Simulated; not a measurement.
## Point defects in CsPbBr3

Take a 20-atom supercell of CsPbBr$_{3}$ in the cubic perovskite structure (space group Pm-3m, No. 221; a = 5.872 Å) at its relaxed geometry as the base.

One neutral defect a cell, atoms relaxed at fixed cell.

Computed with PBEsol, PAW, 420 eV (spin-orbit coupling left out), earlier PAW set.

| variant | pressure | total moment of the cell | largest displacement of a host atom from its site in the perfect cell |
|---|---|---|---|
| perfect supercell | 0.0 GPa | – | – |
| Cs vacancy, symmetric start | -0.7 GPa | 0.0 μB | 0.17 Å |
| Pb on a Br site (antisite), symmetric start | 0.5 GPa | 1.7 μB | 0.37 Å |
| Cs on a Pb site (antisite), slightly shaken start without symmetry | 0.1 GPa | 0.0 μB | ? |

Problem. What belongs in the blanks?

Solution. 
- Cs on a Pb site (antisite), largest displacement of a host atom from its site in the perfect cell: 1.53 Å

The magnetic state is the one reached from the starting moments; the real material's order can differ, and small cells can't hold many antiferromagnetic ones. The cell is small, so the values are those of an ordered compound at a high defect concentration; dilute-limit values will differ. A case with no gap was solved on a k-mesh chosen for an insulator, which is coarse for it. Defects with a symmetric start kept the site's symmetry and may sit on a saddle; the others started slightly shaken. Starting moments died away, wholly or in part, for Cs vacancy and Cs on a Pb site (antisite); another magnetic solution may exist. Many cubic perovskites are stable only at high temperature; the perfect cell and the symmetric starts were held from tilting. The shaken start of Cs on a Pb site freed the whole framework to distort, so its large displacement includes the cubic host's own instability and can't be compared with the symmetric rows as an effect of the defect alone. This is not the structure that CsPbBr3 has at room temperature and ambient pressure.
